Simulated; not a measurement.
## MgI2: pressure series

Consider MgI2 in the CdI2 type structure (space group P-3m1, No. 164; layered, stacked along the Cartesian z axis).

```xyz
3
Lattice="4.0597 0.0000 0.0000 -2.0299 3.5158 0.0000 0.0000 0.0000 6.5802" Properties=species:S:1:pos:R:3 pbc="T T T"
Mg     0.0000     0.0000     0.0000
I      0.0000     2.3439     1.6714
I      2.0299     1.1719     4.9088
```

Cell and atoms are relaxed at each pressure.

Method: PBEsol-D3(BJ) (plane waves to 420 eV, PAW, without spin-orbit coupling).

| case | c/a ratio | band gap | density |
|---|---|---|---|
| base | 1.621 | 3.34 eV | 4.92 g/cm³ |
| pressure −1 GPa | 1.659 | 3.47 eV | 4.63 g/cm³ |
| pressure 0.3 GPa | 1.617 | 3.32 eV | 4.98 g/cm³ |
| pressure 0.7 GPa | 1.612 | 3.29 eV | 5.06 g/cm³ |
| pressure 1.5 GPa | 1.605 | 3.25 eV | 5.20 g/cm³ |
| pressure 3 GPa | 1.599 | 3.15 eV | 5.41 g/cm³ |
| pressure 5 GPa | 1.600 | 3.00 eV | 5.66 g/cm³ |
| pressure 7.5 GPa | 1.603 | 2.84 eV | 5.91 g/cm³ |
| pressure 10 GPa | 1.609 | 2.71 eV | 6.14 g/cm³ |

Spin-orbit coupling, missing from the scalar runs, can matter with I. Load acts through the strain it causes; cell and atoms are relaxed under it. Whether these cells are dynamically stable was not tested. Competing high-pressure phases were not computed.

The program is an electronic-structure code.
